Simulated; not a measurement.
A structure of (PbTe)2/(SnTe)8 rock salt (110) superlattice on PbTe off equilibrium:

```
CELL_PARAMETERS angstrom
      4.64529     0.00000     0.00000
      0.00000     6.56870     0.00000
      0.00000     0.00000    22.50415
ATOMIC_POSITIONS crystal
  Pb 0.00000 0.00000 0.00000
  Te 0.00000 0.50000 0.00000
  Pb 0.50000 0.50000 0.10321
  Te 0.50000 0.00000 0.10321
  Sn 0.00000 0.00000 0.20441
  Te 0.00000 0.50000 0.20441
  Sn 0.50000 0.50000 0.30361
  Te 0.50000 0.00000 0.30361
  Sn 0.00000 0.00000 0.40281
  Te 0.00000 0.50000 0.40281
  Sn 0.50000 0.50000 0.50201
  Te 0.50000 0.00000 0.50201
  Sn 0.00000 0.00000 0.60120
  Te 0.00000 0.50000 0.60120
  Sn 0.50000 0.50000 0.70040
  Te 0.50000 0.00000 0.70040
  Sn 0.00000 0.00000 0.79960
  Te 0.00000 0.50000 0.79960
  Sn 0.50000 0.50000 0.89880
  Te 0.50000 0.00000 0.89880
```

The numbers are results of PBE (plane waves to 420 eV, PAW), not measurements. Spin–orbit coupling is left out. Its k-point mesh 7×5×2, Fermi–Dirac width 0.01 eV.

**Question.** What forces act on the atoms (eV/Å, in the order given), and what is the pressure?

**Answer.** 
```
atom     Fx     Fy      Fz
----  -----  -----  ------
Pb1   0.000  0.000   0.081
Te2   0.000  0.000  -0.138
Pb3   0.000  0.000  -0.081
Te4   0.000  0.000   0.138
Sn5   0.000  0.000  -0.082
Te6   0.000  0.000   0.124
Sn7   0.000  0.000  -0.004
Te8   0.000  0.000  -0.018
Sn9   0.000  0.000   0.000
Te10  0.000  0.000   0.003
Sn11  0.000  0.000  -0.004
Te12  0.000  0.000  -0.002
Sn13  0.000  0.000   0.004
Te14  0.000  0.000   0.002
Sn15  0.000  0.000   0.000
Te16  0.000  0.000  -0.003
Sn17  0.000  0.000   0.004
Te18  0.000  0.000   0.018
Sn19  0.000  0.000   0.082
Te20  0.000  0.000  -0.124
```

Pressure: -0.96 GPa.
